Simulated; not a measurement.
Start of a relaxation of (Ru,Ta) alloy cell RuTa7 (built as hexagonal close-packed, a packing it had already lost when first relaxed with a machine-learned potential):

```xyz
16
Lattice="0.4365 -5.4083 -4.6567 -0.4365 5.4083 -4.6567 5.6648 -0.4974 4.6567" Properties=species:S:1:pos:R:3 pbc="T T T"
Ta     1.8127    -0.8494    -3.4925
Ta     5.8709     1.5245     1.1642
Ru     6.2820    -3.8524     1.1642
Ta     4.6191    -1.0541     1.1642
Ta     3.0689     1.7232    -3.4925
Ta     3.3881    -3.6803    -3.4925
Ru     1.4098     4.5176    -3.4925
Ta     4.7272    -1.0583    -3.4925
Ta     2.6427    -2.2284    -1.1269
Ta     1.0020     0.5816    -1.0782
Ta     1.0020     0.5816    -5.9068
Ta    -0.6275     3.3923    -5.8558
Ta     3.8342     0.3336    -1.1634
Ta     4.2708    -5.0747    -1.1650
Ta     2.2061     3.1799    -1.2015
Ta    -0.1910    -2.0160    -5.7860
```

The numbers are results of r2SCAN (plane waves to 500 eV, PAW), not measurements. Spin–orbit coupling is left out; the runs are not spin-polarised. Its k-point mesh 6×6×6, Fermi–Dirac width 0.05 eV.

Held fixed: nothing of the cell; free forces relaxed under 0.03 eV/Å.

Problem. What does it relax into, and how much energy is released?

Solution. The energy falls by 0.158 eV, and the end is a slightly distorted body-centred cubic arrangement, not a hexagonal close-packed one, with space group C2/m.

```xyz
16
Lattice="0.4575 -5.3888 -4.6167 -0.4575 5.3888 -4.6167 5.6248 -0.5208 4.6167" Properties=species:S:1:pos:R:3 pbc="T T T"
Ta     1.7989    -0.8785    -3.4625
Ta     5.8212     1.5096     1.1542
Ru     6.2912    -3.9135     1.1542
Ta     4.5882    -1.0439     1.1542
Ta     3.0318     1.6751    -3.4625
Ta     3.4063    -3.6654    -3.4625
Ru     1.3288     4.5448    -3.4625
Ta     4.6711    -1.0922    -3.4625
Ta     2.6346    -2.2156    -1.1037
Ta     0.9974     0.5759    -1.1074
Ta     0.9974     0.5759    -5.8177
Ta    -0.6400     3.3674    -5.8214
Ta     3.8098     0.3155    -1.1542
Ta     4.2673    -5.0734    -1.1542
Ta     2.1771     3.1732    -1.2047
Ta    -0.1825    -2.0214    -5.7203
```
